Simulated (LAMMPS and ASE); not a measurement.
Interatomic potentials scored against PBE on 6 thermal frames of Ge melt or glass, 64 atoms, from CHGNet MD at 610 K and 0 GPa (started from the quench; by its diffusion the run was liquid under CHGNet, though 610 K is far below germanium's melting point, where the stable phase is the crystal).

Reference: DFT, PBE, plane waves, the unnamed code's soft norm-conserving pseudopotentials, run with the unnamed code at one k-point, whose own sampling error enters the misses (most for metals); rms force 0.60 eV/Å, static pressure 1.6 GPa, which carries the basis error of a finite cutoff. Potentials ran in LAMMPS and ASE. The frames were drawn by CHGNet 0.3.0, which favours it. The MPtrj networks were trained on PBE and PBE+U, and their training set holds relaxations of crystals, many of these compositions among them. Potentials trained on another functional, or fitted to measurement, also carry the gap between that and the reference.

- SNAP Ge_Zuo_JPCA2020.snap: classical MD, LAMMPS pair style snap, file Ge_Zuo_JPCA2020.snap
- SevenNet-0: SevenNet-0, trained on MPtrj
- CHGNet 0.3.0: CHGNet 0.3.0, trained on MPtrj (PBE and PBE+U)
- fitted Lennard-Jones: Lennard-Jones 12-6 pair potential, with sigma and epsilon fitted to these very forces
- SevenNet-l3i5: SevenNet-l3i5, trained on MPtrj
- SNAP Ge_Zuo_JPCA2020.quadratic.snap: classical MD, LAMMPS pair style snap, file Ge_Zuo_JPCA2020.quadratic.snap
- CHGNet r2SCAN: CHGNet transfer-learned on r2SCAN data
- SiCGe.tersoff-Si(D)-Ge: classical MD, LAMMPS pair style tersoff, file SiCGe.tersoff (SiCGe.tersoff-Si(D)-Ge)
- Ge.tersoff: classical MD, LAMMPS pair style tersoff, file Ge.tersoff

Which of these can stand in for the reference forces here, and which do worse than predicting no force at all?

Best of all: SevenNet-l3i5, 41 % of the rms force. Best of those that run as cheap classical or fitted potentials: fitted Lennard-Jones, 53 %. Within 20 %: none. Worse than zero force: SiCGe.tersoff-Si(D)-Ge, Ge.tersoff. All, as per cent of the rms force: SevenNet-l3i5 41, SevenNet-0 41, fitted Lennard-Jones 53, SNAP Ge_Zuo_JPCA2020.quadratic.snap 53, CHGNet 0.3.0 62, SNAP Ge_Zuo_JPCA2020.snap 78, CHGNet r2SCAN 90, SiCGe.tersoff-Si(D)-Ge 338, Ge.tersoff 427.

Caution: the potential Ge.tersoff is fitted to germanene, a single layer, and not to bulk or liquid Ge.
